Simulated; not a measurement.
Zinc-blende GaN (not the stable wurtzite phase) under load (space group I-4m2), PBE with spin-orbit coupling, rigid bands run with an electronic-structure code. Condition of this run: biaxial stress in (001) of -4 GPa (compression positive) (the target of the relaxation). Band gap 1.56 eV, N_c = 1.59e18 cm⁻³ and N_v = 1.92e19 cm⁻³ at 300 K, conductivity masses along y (a = (0.00, 2.29, 2.21) Å; b = (2.29, 0.00, 2.21) Å; c = (2.29, 2.29, 0.00) Å) of 0.166 mₑ (electrons) and 0.954 mₑ (holes). Take k_BT = 0.02585 eV.

What built-in voltage has an abrupt junction with N_A = 1e16 and N_D = 1e17 cm⁻³, all dopants ionised?

V_bi = E_g/e − (k_BT/e) ln(N_c N_v/(N_A N_D)) = 1.56 − 0.02585 × 10.33 = 1.29 V, for the computed gap.

Find the intrinsic carrier density and the intrinsic Fermi level.

n_i = √(N_c N_v) exp(−E_g/2k_BT) = 5.53e18 × exp(−30.17) = 4.4e5 cm⁻³. The level lies (k_BT/2) ln(N_v/N_c) = 32 meV from mid-gap (positive towards the conduction band). Each 0.1 eV added to the gap lowers n_i by a factor of 6.9.

What thermal injection velocity √(2k_BT/πm) limits a ballistic channel along the direction named?

1.32e7 cm/s for electrons and 5.51e6 cm/s for holes, a ratio of √(m_h/m_e) = 2.40, for dilute carriers.

Rigid bands with the computed gap, which PBE puts far too low for GaN, so the real built-in voltage is much higher and the real n_i lower by many orders of magnitude; masses take one relaxation time for all states. Geometry: cell and atoms relaxed with PBEsol.
